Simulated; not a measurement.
Start from Mg2Ge in the anti-fluorite structure (space group Fm-3m, No. 225; a = 6.367 Å). Axes: x, y, z lie along the cube axes.

Method: r2SCAN, PAW, 500 eV (no spin-orbit coupling).

Base values:

The electron mass is 0.53 mₑ along k, 0.19 mₑ across (at X) and the band gap is 0.44 eV.

One thing is altered: uniaxial stress, 5 GPa tension along z; all other stress components relax to zero.

Problem. What happens to the energy relative to the base, secant Young's modulus along z, electron mass and band gap?

Solution. The energy goes up by 15 meV/atom; the secant Young's modulus along z comes out as 110 GPa; the electron mass becomes 0.51 mₑ along x, 0.19 mₑ along y, 0.21 mₑ along z (at X) (base: 0.53 mₑ along k, 0.19 mₑ across (at X)); the band gap falls by 0.13 eV, from 0.44 eV to 0.31 eV.

Load acts through the strain it causes; cell and atoms are relaxed under it. Masses are band curvatures over ±0.01 Å⁻¹ around the edge. Along k means along the line from Γ to the band edge. Stability under load was not tested beyond the relaxation.
